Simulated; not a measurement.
# fcc Al (0 0 1) on zinc-blende GaAs (0 0 1) (film strained to the substrate, faces as cut)

A periodic stack without vacuum, fcc Al (0 0 1) on zinc-blende GaAs (0 0 1) (film strained to the substrate, faces as cut): substrate slab As5Ga6, film Al12, surface cells [[1, 0], [1, 1]] and [[0, -1], [2, 1]], film strained by +0.5 and +0.5 %, faces Ga/Ga and Al/Al as cut (like faces can put a slab off its formula).

The start was prepared with a machine-learned potential, and the result is one local minimum, with the in-plane cell held and forces under 0.04 eV/Å; the film can end far from its bulk form.

Method: PBE (plane waves to 420 eV, PAW). No spin–orbit coupling; the runs are not spin-polarised; PBE gaps are too small against experiment. Its k-point mesh 8×8×1, Fermi–Dirac width 0.05 eV.

- interface area = 16.5 Å²
- period = 28.50 Å
- gaps between the outermost planes at the two interfaces = 1.84 and 1.84 Å
- Al–Ga contacts across the interfaces within 1.22 times the sum of covalent radii = 8, mean 2.78 Å
- estimate of the barrier = withheld, since the Fermi level falls at or inside a band of the host, which a slab this thin can't settle

```xyz
23
Lattice="4.0621 -0.0003 0.0795 0.0000 4.0628 0.0240 1.5763 -0.1635 28.5368" Properties=species:S:1:pos:R:3 pbc="T T T"
As     3.7228     2.1995     2.4951
As     3.6525     2.1650     8.2607
As     1.6756     0.1511     5.3341
As     3.5357     2.1348    14.0235
As     1.5599     0.1171    11.0822
Ga     3.7339     0.1593     3.9358
Ga     1.7077     2.2106     0.9212
Ga     3.6217     0.1252     9.6828
Ga     1.6496     2.1738     6.7832
Ga     3.5129     0.0958    15.5417
Ga     1.5351     2.1400    12.5287
Al     3.3968     0.0777    19.4728
Al     5.4272     2.1102    19.4710
Al     5.4891     0.0908    17.4250
Al     3.4478     2.1207    17.5135
Al     3.3151     0.0540    23.5154
Al     5.3476     2.0855    23.5536
Al     5.3919     0.0663    21.5186
Al     3.3592     2.0978    21.4664
Al     3.2409     0.0275    27.6062
Al     5.2873     2.0599    27.5308
Al     5.3123     0.0409    25.6096
Al     3.2873     2.0729    25.5139
```
